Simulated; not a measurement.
SnSe in the GeS type structure (space group Pnma, No. 62; layered, stacked along the Cartesian x axis)

```
SnSe
1.0
   11.53436     0.00000     0.00000
    0.00000     4.12083     0.00000
    0.00000     0.00000     4.57837
Sn Se
4 4
Direct
  0.11797   0.25000   0.11652
  0.38203   0.75000   0.61652
  0.88203   0.75000   0.88348
  0.61797   0.25000   0.38348
  0.85352   0.25000   0.48537
  0.64648   0.75000   0.98537
  0.14648   0.75000   0.51463
  0.35352   0.25000   0.01463
```

All numbers come from r2SCAN+rVV10/PAW, without spin-orbit coupling, earlier PAW set. k-mesh 3×8×7 (Γ-centred); smearing 0.05 eV (Fermi–Dirac).

```yaml
volume_per_atom: 27.20 Å³
density: 6.03 g/cm³
band_gap: 0.89 eV, indirect, k = (0, 0, 0.429) in the run's primitive reciprocal basis → Y–Γ (33 % along)
electron_mass: 1.1 mₑ along a, 0.16 mₑ along b, 0.18 mₑ along c
total_energy: -5757.267 eV/atom (σ→0; compares only within this code and set-up)
```

Masses are band curvatures over ±0.01 Å⁻¹ around the edge. Stability against distortions was not tested.
